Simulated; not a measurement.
The reference is Au in the fcc (Cu type) structure (space group Fm-3m, No. 225; relaxed with 0.1 eV smearing).

```yaml
crystal:
  lattice:
    - [0.00000, 2.06226, 2.06226]
    - [2.06226, 0.00000, 2.06226]
    - [2.06226, 2.06226, 0.00000]
  atoms:
    - { symbol: Au, position: [0.00000, 0.00000, 0.00000] }
```

Cartesian axes are those of the cell as printed.

All numbers come from Kohn–Sham DFT with the r2SCAN functional, run with PAW and 500 eV plane waves, scalar-relativistic without spin-orbit coupling.

Base values:

```
Quantity                         Value
-----------------------------  -------
Shortest interatomic distance  2.916 Å
```

Now apply this change: compressive biaxial strain of 0.42 % in the plane normal to [111], as in epitaxy on a mismatched substrate; the out-of-plane cell vector and the atoms relax.

Task: What happens to the out-of-plane strain, energy relative to the base and shortest interatomic distance?

Result: The out-of-plane strain comes out as +0.68 %; the energy is nearly the same; the shortest interatomic distance decreases by 0.012 Å, from 2.916 Å to 2.904 Å.

No phonon test of stability was made.
